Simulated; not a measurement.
Base system: SnS2 in the CdI2 type structure (space group P-3m1, No. 164; a = 3.661 Å, c = 5.964 Å; layered, stacked along the Cartesian z axis). Axes: x lies along a and z along c of the hexagonal cell.

All numbers come from r2SCAN+rVV10 (PAW; 500 eV plane waves; no SOC).

It is then changed as follows: uniaxial strain ε_zz = +1.34 %, all other strain components held at zero, atoms relaxed at fixed cell.

### Question
Predict the stress tensor and what it implies for the stiffness.

### Answer
Stress of the strained cell less that of the base (GPa, compression positive):
```
  -0.13    0.00    0.00
   0.00   -0.13    0.00
   0.00    0.00   -0.34
```

Then −Δσ_ii/ε with ε = 0.0134 gives secant stiffness values (nonlinear terms included at this strain): C33 ≈ 25 GPa.

No phonon test of stability was made.
